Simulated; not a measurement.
Consider the following.

Host crystal: zinc-blende GaAs, with a band gap (PBE, scalar-relativistic without spin-orbit coupling).

End structure of Si on the 1x1 (110) surface of zinc-blende GaAs (cut with top plane As + Ga), one in a 2x1 cell, started at the site 'hollow As-As-Ga-Ga':

```xyz
21
Lattice="8.1256 0.0000 0.0000 0.0000 5.7457 0.0000 0.0000 0.0000 27.5000" Properties=species:S:1:pos:R:3 pbc="T T T"
As     0.0000     4.3789     9.4555
As     4.0628     4.3789     9.4555
Ga     2.0314     3.1768    10.1415
Ga     6.0942     3.1768    10.1415
As     2.0314     1.3033    11.7237
As     6.0942     1.3033    11.7237
Ga     0.0000    -0.1442    11.6457
Ga     4.0628    -0.1442    11.6457
As     0.0000     4.1523    13.7035
As     4.0628     4.2689    13.7856
Ga     2.0895     2.7632    13.7566
Ga     6.0361     2.7632    13.7566
As     2.0657     1.3342    15.7813
As     6.0599     1.3342    15.7813
Ga     0.0000    -0.0494    15.6317
Ga     4.0628    -0.2703    16.0322
As     0.0000     4.5528    17.8725
As     4.0628     4.1549    18.2430
Ga     1.9604     2.8192    17.8491
Ga     6.1652     2.8192    17.8491
Si     0.0000     1.2198    18.4817
```

Model: 21-atom slab, 8.6 Å thick at the start under the adsorbate (thin: gaps and levels are the slab's own), 3x4x1 mesh, Fermi-Dirac 0.01 eV, dipole correction, 8 atoms held, the rest relaxed; held to the start's symmetry, so lower structures may exist; spin-polarised, no spin-orbit, no U, no dispersion correction. The starting moment vanished. At the end it is bonded to As + 2 Ga. In PBE it is, or lies within 0.03 eV of, the lowest of the starts that converged.

A negative adsorption energy means that the adsorbate is more stable on the surface than in its reference.

Q: What change of the step from the bottom to the top vacuum level, against the clean slab does PBE give?

A: -0.31 eV

Q: What is the computed adsorption energy against bulk silicon, per Si atom (PBE; not against a free atom)?

A: 1.76 eV
